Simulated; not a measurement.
Starting structure for N on the 1x1 (0001) surface of hcp Ru, one in a 3x3 cell, started at the site 'hollow Ru-Ru-Ru over Ru at depth 2.1 Å'.

```xyz
37
Lattice="8.1642 0.0000 0.0000 -4.0821 7.0704 0.0000 0.0000 0.0000 25.5000" Properties=species:S:1:pos:R:3 pbc="T T T"
Ru     1.3607     0.7856     9.5965
Ru     0.0000     3.1424     9.5965
Ru    -1.3607     5.4992     9.5965
Ru     4.0821     0.7856     9.5965
Ru     2.7214     3.1424     9.5965
Ru     1.3607     5.4992     9.5965
Ru     6.8035     0.7856     9.5965
Ru     5.4428     3.1424     9.5965
Ru     4.0821     5.4992     9.5965
Ru     0.0000     1.5712    11.6704
Ru    -1.3607     3.9280    11.6704
Ru    -2.7214     6.2848    11.6704
Ru     2.7214     1.5712    11.6704
Ru     1.3607     3.9280    11.6704
Ru     0.0000     6.2848    11.6704
Ru     5.4428     1.5712    11.6704
Ru     4.0821     3.9280    11.6704
Ru     2.7214     6.2848    11.6704
Ru     1.3607     0.7856    13.8296
Ru     0.0000     3.1424    13.8296
Ru    -1.3607     5.4992    13.8296
Ru     4.0821     0.7856    13.8296
Ru     2.7214     3.1424    13.8296
Ru     1.3607     5.4992    13.8296
Ru     6.8035     0.7856    13.8296
Ru     5.4428     3.1424    13.8296
Ru     4.0821     5.4992    13.8296
Ru     0.0000     1.5712    15.9035
Ru    -1.3607     3.9280    15.9035
Ru    -2.7214     6.2848    15.9035
Ru     2.7214     1.5712    15.9035
Ru     1.3607     3.9280    15.9035
Ru     0.0000     6.2848    15.9035
Ru     5.4428     1.5712    15.9035
Ru     4.0821     3.9280    15.9035
Ru     2.7214     6.2848    15.9035
N      1.3607     0.7856    17.4835
```

These are PBE (plane waves to 420 eV, PAW) values and carry that method's errors.

Slab: 37 atoms, 6.3 Å thick at the start under the adsorbate (thin: gaps and levels are the slab's own); k 4x4x1, smearing 0.1 eV, dipole-corrected; 18 atoms held, the rest relaxed; symmetry of the start imposed; no spin, no spin-orbit, no U, no dispersion correction. Held atoms (counted from 1): 1, 2, 3, 4, 5, 6, 7, 8, 9, 10, 11, 12, 13, 14, 15, 16, 17, 18.

Task: Which atoms move most when this structure relaxes, how far, and what energy is gained?

Result: the energy falls by 1.76 eV. At the end it is bonded to 3 Ru. In PBE it is, or lies within 0.03 eV of, the lowest of the starts that converged. Moves over a fifth of the largest (Å, atoms counted from 1):

```
atom    Δx    Δy     Δz
----  ----  ----  -----
N37   0.00  0.00  -0.53
```

Path of the relaxation:

| step | E − E_final (eV) | largest force component (eV/Å) |
|---|---|---|
| 1 | 1.763 | 4.758 |
| 2 | 0.645 | 3.412 |
| 3 | 0.103 | 0.932 |
| 4 | 0.024 | 0.351 |
| 5 | 0.001 | 0.042 |
| 6 | 0.000 | 0.004 |
